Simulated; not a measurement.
# Response to strain in MgS

Consider MgS in the rock salt structure (space group Fm-3m, No. 225; a = 5.2297 Å). Axes: x, y, z lie along the cube axes.

Strains are applied to the cell and any free atomic positions relax; under biaxial strain the out-of-plane vector relaxes too; under stress the whole cell relaxes.

The values are results of PBE/PAW, without spin-orbit coupling, not measurements.

Notes on the quantities. pressure: mean of the normal stresses, compression positive.

| change | smallest direct gap | band gap | gap character | pressure |
|---|---|---|---|---|
| base | 3.60 eV | 2.76 eV | indirect, Γ → X | 0.00 GPa |
| biaxial strain +0.99 %, plane normal [110], relaxed out of plane | 3.43 eV | 2.66 eV | indirect, Γ → T | -1.03 GPa |
| isotropic strain −1.89 % | ___ | 2.88 eV | indirect, Γ → X | ___ |
| isotropic strain +1.06 % | 3.36 eV | 2.69 eV | indirect, Γ → X | -2.19 GPa |
| uniaxial stress, 2 GPa compression along x | 3.64 eV | 2.69 eV | indirect, Γ → M | – |

Q: Complete the table.

A: 
- isotropic strain −1.89 %, smallest direct gap: 4.06 eV
- isotropic strain −1.89 %, pressure: 4.76 GPa

A biaxial case was relaxed in a doubled cell and then solved in the primitive one. Beyond what the load breaks, stability against distortions was not tested. k-point labels follow each cell's own Brillouin zone.
